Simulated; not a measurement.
Take PtS (space group P4_2/mmc, No. 131; a = 3.4750 Å, c = 6.0674 Å) as the base. Axes: x, y, z lie along a, b, c of the conventional cell.

One thing is altered: uniaxial strain ε_yy = −0.98 %, all other strain components held at zero, atoms relaxed at fixed cell.

Levels (PAW): PBEsol (420 eV, no spin-orbit coupling); PBEsol+SOC (420 eV, with spin-orbit coupling).

The geometry is relaxed with PBEsol.

| Property | Result |
|---|---|
| PBEsol lowest conduction level above the VBM at special points | S 0.52 eV; X 1.15 eV; Y 1.18 eV; Z 1.47 eV |
| PBEsol pressure | 13.9 kbar |
| PBEsol smallest direct gap | 0.52 eV |

Q: What does PBEsol+SOC give at this geometry for the lowest conduction level above the VBM at special points, pressure and smallest direct gap?

A: The lowest conduction level above the VBM at special points changes from S 0.52 eV; X 1.15 eV; Y 1.18 eV; Z 1.47 eV to S 0.47 eV; X 0.92 eV; Y 0.95 eV; Z 1.31 eV; the pressure is nearly the same (13.9 kbar against 13.4 kbar); the smallest direct gap drops by 0.05 eV, from 0.52 eV to 0.47 eV.

Single points use the geometry relaxed with PBEsol. Differences between runs with and without spin-orbit coupling are approximate. Spin-orbit coupling, missing from the scalar runs, can matter with Pt. Stability against distortions was not tested. k-point labels follow each cell's own Brillouin zone.
